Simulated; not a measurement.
The reference is CsSnI₃ in the cubic perovskite structure (space group Pm-3m, No. 221).

```xyz
5
Lattice="6.2713 0.0000 0.0000 0.0000 6.2713 0.0000 0.0000 0.0000 6.2713" Properties=species:S:1:pos:R:3 pbc="T T T"
Cs     0.0000     0.0000     0.0000
Sn     3.1357     3.1357     3.1357
I      3.1357     0.0000     3.1357
I      0.0000     3.1357     3.1357
I      3.1357     3.1357     0.0000
```

Cartesian axes are those of the cell as printed.

Computed with PBE/PAW, spin-orbit coupling left out.

Strains are applied to the cell and any free atomic positions relax; under biaxial strain the out-of-plane vector relaxes too.

One change was made to it. Results:

The energy grows by 1.7 meV/atom; the band gap drops by 0.05 eV (0.45 eV → 0.40 eV).

Q: What was done to the base?
A. biaxial strain −2.00 %, plane normal [111], relaxed out of plane
B. biaxial strain −0.50 %, plane normal [111], relaxed out of plane
C. biaxial strain −1.50 %, plane normal [111], relaxed out of plane
D. biaxial strain −2.50 %, plane normal [111], relaxed out of plane

A: C, biaxial strain −1.50 %, plane normal [111], relaxed out of plane. For comparison, the energy relative to the base in the other runs: biaxial strain −2.50 %, plane normal [111], relaxed out of plane gives +4.4 meV/atom; biaxial strain −2.00 %, plane normal [111], relaxed out of plane gives +2.9 meV/atom; biaxial strain −0.50 %, plane normal [111], relaxed out of plane gives +0.2 meV/atom.

With I present, leaving out spin-orbit coupling can change the band edges. Whether these cells are dynamically stable was not tested. Many cubic perovskites are stable only at high temperature; tilts and polar distortions were not tested.
